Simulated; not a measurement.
# MgMnF6, magnetic orders

Take MgMnF$_{6}$ (space group R-3, No. 148; a = 5.035 Å, c = 13.174 Å (hexagonal axes); ferromagnetic; a cell from a computed database, its experimental status unchecked) as the base.

Each order is relaxed in cell and atoms; arrows give the starting signs on the magnetic atoms.

Level of theory: PBEsol+U (U_eff on d states: Mn 3.90 eV), PAW, cutoff 420 eV, no spin-orbit coupling.

Notes on the quantities. gap character: in this cell's own zone, which can be folded.

```csv
case,band gap,gap character
base,2.82 eV,–
"↑↓ start, q = (1/2, 1/2, 1/2), 16 atoms",3.08 eV,"indirect, L → F"
"↑↓ start, q = (0, 1/2, 1/2), 16 atoms",2.95 eV,"indirect, R₂ → U₂"
"↑↓ start, q = (0, 0, 1/2), 16 atoms",2.97 eV,"indirect, X → U"
```

The magnetic state is the one reached from the starting moments; the real material's order can differ, and small cells can't hold many antiferromagnetic ones. No phonon test of stability was made. A gap here joins edges of opposite spin (a spin-flip gap). The U values are a database's picks, fitted on other projectors than the ortho-atomic ones used here. k-point labels follow each cell's own Brillouin zone.
